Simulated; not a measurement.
Base system: V in the bcc (W type) structure (space group Im-3m, No. 229; a = 2.9587 Å).

The other end (x = 1) is Ta in the bcc (W type) structure (space group Im-3m, No. 229): 17.68 Å³/atom, gap zero.

Computed with PBEsol (PAW, without spin-orbit coupling).

Before the change:

| Quantity | Value |
|---|---|
| Shortest interatomic distance | 2.562 Å |
| Band gap | zero |

Perturbation: a fraction x = 0.5 of the V sites is given to Ta, ordered in a cell of 4 atoms (starting symmetry Cmme) and fully relaxed.

Starting cell:

```xyz
4
Lattice="-1.5643 1.5643 -1.5643 1.5643 -1.5643 -1.5643 -6.2573 -6.2573 0.0000" Properties=species:S:1:pos:R:3 pbc="T T T"
Ta     0.0000     0.0000     0.0000
Ta    -4.6930    -4.6930    -1.5643
V     -3.1287    -3.1287     0.0000
V     -1.5643    -1.5643    -1.5643
```

Q: Predict the new shortest interatomic distance.

A: The shortest interatomic distance drops by 0.143 Å to 2.419 Å.

Q: Estimate the effect on the mixing energy.

A: The mixing energy amounts to +0.05 eV/atom (to 0.01 eV only: unlike meshes or grids).

Q: Estimate the effect on the deviation of the volume from the linear.

A: The deviation of the volume from the linear (Vegard-type) interpolation amounts to +0.6 %.

Q: Estimate the effect on the band gap.

A: The band gap stays zero.

These are small ordered cells, not random alloys; other orderings at the same x differ. Whether these cells are dynamically stable was not tested. Seeded moments were not kept for x(Ta) = 0.5, 4 atoms, Cmme and the base. All final runs are without spin polarisation.
